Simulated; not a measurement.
## Bare Fe wire along [111], 19 atoms a period

All values below come from PBE (plane waves to 420 eV, PAW). Mesh 1×1×26. Collinear spin, started with parallel moments, and moments remain. It repeats along c; a and b span vacuum. An idealised model, cut from the bulk lattice. It keeps the symmetry and period of its start, so it need not be a minimum against all distortions. No Hubbard term is applied. Fermi–Dirac width 0.05 eV. Buckling under compression is shut out by symmetry and the short period.

- period along the axis (19 atoms) = 2.450 Å
- largest distance between nuclei across the axis = 9.12 Å
- energy over the bulk Fe = +701 meV/atom
- net spin moment = 50.40 μB a period
- PBE gap = none (under 0.01 eV)
- work function (PBE) = 4.26 eV
- axial stiffness dF/dε = 251 nN

```yaml
crystal:
  lattice:
    - [20.50000, 0.00000, 0.00000]
    - [0.00000, 19.50000, 0.00000]
    - [0.00000, 0.00000, 2.45036]
  atoms:
    - { symbol: Fe, position: [0.27752, 0.50000, 0.62897] }
    - { symbol: Fe, position: [0.32997, 0.39680, 0.00000] }
    - { symbol: Fe, position: [0.32997, 0.60320, 0.00000] }
    - { symbol: Fe, position: [0.38876, 0.29745, 0.37103] }
    - { symbol: Fe, position: [0.38719, 0.50000, 0.32603] }
    - { symbol: Fe, position: [0.38876, 0.70255, 0.37103] }
    - { symbol: Fe, position: [0.44359, 0.39729, 0.67397] }
    - { symbol: Fe, position: [0.44359, 0.60271, 0.67397] }
    - { symbol: Fe, position: [0.50000, 0.29360, 0.00000] }
    - { symbol: Fe, position: [0.50000, 0.50000, 0.00000] }
    - { symbol: Fe, position: [0.50000, 0.70640, 0.00000] }
    - { symbol: Fe, position: [0.55641, 0.39729, 0.32603] }
    - { symbol: Fe, position: [0.55641, 0.60271, 0.32603] }
    - { symbol: Fe, position: [0.61124, 0.29745, 0.62897] }
    - { symbol: Fe, position: [0.61281, 0.50000, 0.67397] }
    - { symbol: Fe, position: [0.61124, 0.70255, 0.62897] }
    - { symbol: Fe, position: [0.67003, 0.39680, 0.00000] }
    - { symbol: Fe, position: [0.67003, 0.60320, 0.00000] }
    - { symbol: Fe, position: [0.72248, 0.50000, 0.37103] }
```
